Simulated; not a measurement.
Consider InAs in the zinc blende structure (space group F-43m, No. 216).

```
InAs
1.0
    0.00000     3.09316     3.09316
    3.09316     0.00000     3.09316
    3.09316     3.09316     0.00000
As In
1 1
Direct
  0.75000   0.75000   0.75000
  0.00000   0.00000   0.00000
```

The values are results of PBE, no spin-orbit coupling, not measurements.

One change was made to it. Results:

```
quantity                             base       after
-----------------------------  ----------  ----------
density                        5.32 g/cm³  7.14 g/cm³
shortest interatomic distance  5.062 bohr  4.477 bohr
band gap                             zero        zero
```

**Question.** Which change produced these results?
A. In → Ru
B. As → Ru
C. In → B
D. As → Sb

**Answer.** A, In → Ru. For comparison, the density in the other runs: As → Sb gives 5.38 g/cm³; In → B gives 5.12 g/cm³; As → Ru gives 6.59 g/cm³.

Spin-orbit coupling is missing from the scalar runs, and it is large for Sb. A substituted structure can be a hypothetical phase: it was relaxed in the symmetry of its start and not tested for stability. No spin polarisation for RuAs and InRu, though both have an odd electron count. Whether a small gap is open or closed can change with the level of theory.
